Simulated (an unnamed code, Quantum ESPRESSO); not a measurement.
A Quantum ESPRESSO input for a self-consistent single point of LuTl₃ (P1, 4 atoms in the cell) (DFT, PBEsol, plane waves, PseudoDojo standard norm-conserving (PBESOL) pseudopotentials):

```fortran
&control
  calculation = 'scf',
  prefix = 'LuTl3',
  outdir = './tmp',
  pseudo_dir = './',
  verbosity = 'high',
  tprnfor = .true.,
  tstress = .true.,
/
&system
  ibrav = 0,
  celldm(1) = 8.8855753859,
  nat = 4,
  ntyp = 2,
  ecutwfc = 100,
  occupations = 'smearing',
  smearing = 'fd',
  degauss = 0.0073499,
/
&electrons
  conv_thr = 1.0d-9,
/
ATOMIC_SPECIES
Lu   174.9668  Lu.upf
Tl   204.3800  Tl.upf
ATOMIC_POSITIONS angstrom
Lu    0.0588648888    0.0018432012   -0.0336008064
Tl    0.0414767301    2.3282311927    2.3625043914
Tl    2.3364315575   -0.0223300070    2.3669525251
Tl    2.2652708236    2.3942996130    0.0061878899
K_POINTS automatic
5 5 5  0 0 0
CELL_PARAMETERS alat
   1.0000000000     0.0000000000     0.0000000000
   0.0000000000     1.0000000000     0.0000000000
   0.0000000000     0.0000000000     1.0000000000
```

Task: Translate this input to the unnamed code.

Result: One input that does it (others would too):

Unnamed-code input:
```yaml
crystal:
  lattice:
    - [4.702044, 0.000000, 0.000000]
    - [0.000000, 4.702044, 0.000000]
    - [0.000000, 0.000000, 4.702044]
  atoms:
    - { symbol: Lu, position_ang: [0.058865, 0.001843, -0.033601] }
    - { symbol: Tl, position_ang: [0.041477, 2.328231, 2.362504] }
    - { symbol: Tl, position_ang: [2.336432, -0.022330, 2.366953] }
    - { symbol: Tl, position_ang: [2.265271, 2.394300, 0.006188] }
basis:
  ecutwfc: 420.0 eV
kpoints:
  mp_grid:
    grid: [5, 5, 5]
hamiltonian:
  xc: pbesol
  pseudopotentials:
    paw: { folder: ./paw }
    kind: paw
scf:
  occupations:
    method: fermi_dirac
    width: 0.1 eV
output:
  forces: true
  eigenvalues: true
  stress: true
```

Basis settings and potentials, where a program has them, do not carry over. This input uses DFT, PBEsol, plane waves, PAW files made with PBE.

The starting cell comes from a database of computed structures (which also holds hypothetical and non-ambient phases and stackings), without a prior relaxation at this level. Its lattice was rescaled by a random factor within 2.5 % of one. For this run, on top of that: atoms moved at random.
